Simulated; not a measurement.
Step 10 of a relaxation of a melt-quenched model of amorphous Si28C16N24CoH8. It is a model cell: composition and starting density were chosen by hand, and all elements were melted together.

```
CELL_PARAMETERS angstrom
      9.94765     0.00000     0.00000
      0.00000     9.94765     0.00000
      0.00000     0.00000     9.94765
ATOMIC_POSITIONS crystal
  Si 0.37646 0.84556 0.85545
  Si 0.73955 0.80248 0.12725
  Si 0.21115 0.67025 0.09046
  Si 0.46587 0.02719 0.08247
  Si 0.75544 0.02244 0.46886
  Si 0.68854 0.56917 0.64081
  Si 0.41468 0.75436 0.48948
  Si 0.66052 0.23290 0.45083
  Si 0.22591 0.94092 0.55794
  Si 0.40124 0.04034 0.38810
  Si 0.47458 0.56936 0.90659
  Si 0.41246 0.50096 0.66866
  Si 0.20324 0.15450 0.16706
  Si 0.61964 0.48898 0.07418
  Si 0.67788 0.32929 0.67353
  Si 0.69628 0.73092 0.43498
  Si 0.50973 0.73979 0.18139
  Si 0.19558 0.41277 0.90432
  Si 0.43179 0.54070 0.30568
  Si 0.72724 0.80194 0.83603
  Si 0.68779 0.02558 0.74304
  Si 0.46218 0.27037 0.22886
  Si 0.42445 0.11470 0.77389
  Si 0.55868 0.93247 0.56125
  Si 0.88235 0.31223 0.90224
  Si 0.23375 0.35887 0.44230
  Si 0.66340 0.22366 0.97220
  Si 0.96296 0.64696 0.69156
  C  0.54326 0.61844 0.73743
  C  0.95938 0.01189 0.65868
  C  0.25056 0.21957 0.56808
  C  0.18617 0.24584 0.81964
  C  0.59704 0.18917 0.79193
  C  0.00791 0.78462 0.00538
  C  0.34324 0.50355 0.45903
  C  0.03944 0.91444 0.57738
  C  0.84129 0.93881 0.33087
  C  0.00972 0.53573 0.53683
  C  0.86051 0.83723 0.98612
  C  0.53179 0.73647 0.83482
  C  0.27019 0.30607 0.26307
  C  0.11993 0.80454 0.90725
  C  0.26341 0.20897 0.71042
  C  0.13477 0.82818 0.77225
  N  0.52855 0.69276 0.35853
  N  0.53535 0.18646 0.08780
  N  0.57200 0.89164 0.12678
  N  0.80065 0.67789 0.73149
  N  0.83676 0.34741 0.74192
  N  0.25931 0.86852 0.72109
  N  0.25011 0.78247 0.96438
  N  0.04596 0.73427 0.12143
  N  0.32672 0.61591 0.55582
  N  0.73615 0.37940 0.01115
  N  0.16073 0.50818 0.04440
  N  0.35860 0.65346 0.18176
  N  0.03727 0.80463 0.67823
  N  0.27555 0.09833 0.50236
  N  0.33267 0.49416 0.83454
  N  0.06921 0.45241 0.47649
  N  0.78303 0.81709 0.29665
  N  0.34361 0.04438 0.20855
  N  0.53348 0.43016 0.21766
  N  0.41392 0.00549 0.91444
  N  0.83555 0.04127 0.63018
  N  0.30615 0.86913 0.42344
  N  0.65531 0.65176 0.12232
  N  0.50894 0.18805 0.37387
  Co 0.09427 0.20905 0.97051
  H  0.23133 0.39007 0.20131
  H  0.99032 0.88702 0.48244
  H  0.04335 0.56497 0.78826
  H  0.00083 0.04142 0.75721
  H  0.86829 0.94790 0.97647
  H  0.74341 0.32241 0.36000
  H  0.91723 0.98313 0.26444
  H  0.06725 0.48686 0.08209
```

The numbers are results of PBE, scalar-relativistic without spin-orbit coupling (plane waves to 420 eV, PAW), not measurements. Sampling: the zone centre alone; Fermi-Dirac width 0.01 eV; collinear spin, started from moments on atoms; no Hubbard U, moments started parallel, and no other order was tried (at the end a net moment of 1.0 μB).

Question: Predict the force on each atom.

Answer: 
```tsv
atom	Fx	Fy	Fz
Si1	0.09	0.13	-0.10
Si2	0.05	0.03	-0.09
Si3	0.13	0.09	0.01
Si4	-0.07	-0.09	-0.08
Si5	0.03	-0.17	-0.11
Si6	-0.04	0.22	0.04
Si7	0.00	-0.02	0.05
Si8	-0.07	0.35	0.21
Si9	0.11	0.02	-0.06
Si10	-0.05	0.03	-0.07
Si11	0.26	-1.03	0.29
Si12	-0.02	0.07	0.05
Si13	0.02	-0.02	-0.04
Si14	0.18	0.16	0.10
Si15	-0.09	-0.38	-0.13
Si16	-0.13	0.12	-0.01
Si17	0.08	0.02	0.25
Si18	0.26	-0.26	0.31
Si19	0.11	-0.01	0.03
Si20	-0.06	-0.11	0.03
Si21	-0.06	0.11	0.00
Si22	0.10	0.10	0.05
Si23	0.05	-0.05	-0.09
Si24	-0.02	-0.03	-0.08
Si25	0.09	-0.07	0.19
Si26	0.08	0.07	0.02
Si27	-0.10	-0.14	-0.01
Si28	0.08	-0.09	0.05
C29	0.12	0.19	0.13
C30	-0.09	-0.02	0.02
C31	-0.08	-0.10	-0.03
C32	-0.15	0.06	0.09
C33	0.09	-0.04	0.03
C34	-0.04	0.03	-0.01
C35	-0.09	0.19	-0.06
C36	0.00	0.04	0.05
C37	-0.02	0.11	0.18
C38	0.05	-0.07	0.06
C39	-0.02	-0.02	-0.01
C40	0.07	0.71	-0.42
C41	-0.05	-0.04	0.01
C42	0.06	-0.01	0.02
C43	0.04	0.09	0.04
C44	-0.09	-0.01	0.05
N45	0.02	-0.06	-0.01
N46	0.01	0.07	0.09
N47	-0.02	-0.06	-0.06
N48	-0.03	0.00	-0.02
N49	0.02	0.01	-0.06
N50	-0.07	-0.07	-0.01
N51	0.06	-0.09	0.06
N52	0.03	-0.01	0.00
N53	0.05	-0.29	-0.08
N54	-0.11	-0.18	-0.11
N55	-0.29	-0.03	-0.09
N56	0.00	0.11	-0.22
N57	-0.08	0.17	-0.02
N58	-0.09	0.03	-0.01
N59	-0.18	0.10	-0.03
N60	-0.08	0.03	-0.07
N61	0.02	-0.08	-0.11
N62	-0.03	-0.04	0.02
N63	-0.30	-0.02	-0.16
N64	0.09	0.06	0.14
N65	0.15	0.08	-0.05
N66	0.14	-0.06	0.06
N67	-0.16	0.19	0.17
N68	0.01	-0.05	-0.10
Co69	0.06	0.39	-0.29
H70	0.00	-0.03	0.04
H71	-0.01	0.01	0.02
H72	0.04	0.00	0.00
H73	-0.08	-0.04	-0.07
H74	-0.03	-0.02	-0.02
H75	-0.12	-0.21	0.08
H76	0.04	-0.05	-0.04
H77	0.10	-0.03	-0.03
```
(forces in eV/Å)
